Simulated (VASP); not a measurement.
**ZnO: energy against strain**

ZnO (wurtzite, P6_3mc, 11.857 Å³/atom and stress up to 0.19 GPa in the relaxed cell, c along z) under a strain ε along a direction in the basal plane (axis x), the other axes held. PBEsol in VASP (plane waves, PAW), 600 eV, 12×12×6 Γ-centred mesh, Gaussian smearing 0.05 eV; ions are relaxed, or left where forces stay under 0.02 eV/Å, within the symmetry of each cell.

Here s stands for strain and y for E less E0.

| strain (%) | E less E0 (meV/atom) |
|---|---|
| -3.00 | ? |
| -1.50 | 1.83 |
| -1.00 | 0.84 |
| -0.50 | 0.23 |
| 0.00 | 0.00 |
| 0.50 | 0.15 |
| 1.00 | 0.66 |
| 1.50 | 1.54 |

Problem. Using a parabola, estimate the missing y at s = -3.00 from the other rows, showing the fit.

Solution. Least squares gives y = 0.002 - 0.0936·s + 0.7481·s². Residuals (row less fit): 0.004, -0.004, -0.006, -0.002, 0.008, 0.004, -0.005; standard error 0.006 (degrees of freedom: 4). Twice the quadratic coefficient over the volume, 2 × 0.7481 meV × 10⁴ × 0.1602 / 11.857 Å³, is the elastic constant C11 = 202.2 ± 0.8 GPa (± standard error of the fit, which holds the terms cut off). At the withheld row, y = 0.002 - 0.0936 × (-3.0) + 0.7481 × (-3.0)² = 7.016 meV/atom. The calculation gives 7.12 meV/atom, 0.104 meV/atom above the prediction (1.5 % of the range of y in the table). The row lies outside the fitted rows, so this is an extrapolation. From the scatter of the fitted rows alone, a prediction at this place has a standard error of 0.025 meV/atom, so the miss is 4.2 times that.

A polynomial of degree 3 through the 12 other runs of the series gives 7.12 there, so most of the miss is curvature that the fit leaves out. Rows are the converged runs of the series near zero and its far end; series whose fitted rows scatter by over a few per cent of the range, as at a crossing or softening among them, aren't shown in this form, nor equations of state whose B0' disagrees with the runs' pressures. Most that stay on the fit to the last digits aren't either.
